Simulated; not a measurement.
Surface energy of the (101) surface of tetragonal indium in its 1x1 cell, outermost plane spacing 2.76 Å in the ideal cut, worked from total energies, which count from the potentials' own zero.

The numbers are results of PBE (plane waves to 420 eV, PAW), not measurements.

Set-up: 5 atoms, 11.1 Å thick at the start; mesh 13x13x1; 0.1 eV smearing; dipole correction on; all atoms relaxed; start symmetry kept, larger cells not searched; no spin, no spin-orbit, no U.

```csv
quantity,value
"slab, In5",-27988.8433 eV
"bulk cell, In, on the slab's in-plane mesh",-5597.8460 eV
area of one face,9.940 Å²
```

Q: What surface energy follows, as the mean over the slab's two faces?

A: the slab holds N = 5 bulk cells, so E(slab) − N·E(bulk) = 0.386 eV. Divided by 2A = 19.88 Å² this is 19.4 meV/Å², and with 1 eV/Å² = 16.02 J/m², γ = 0.31 J/m².
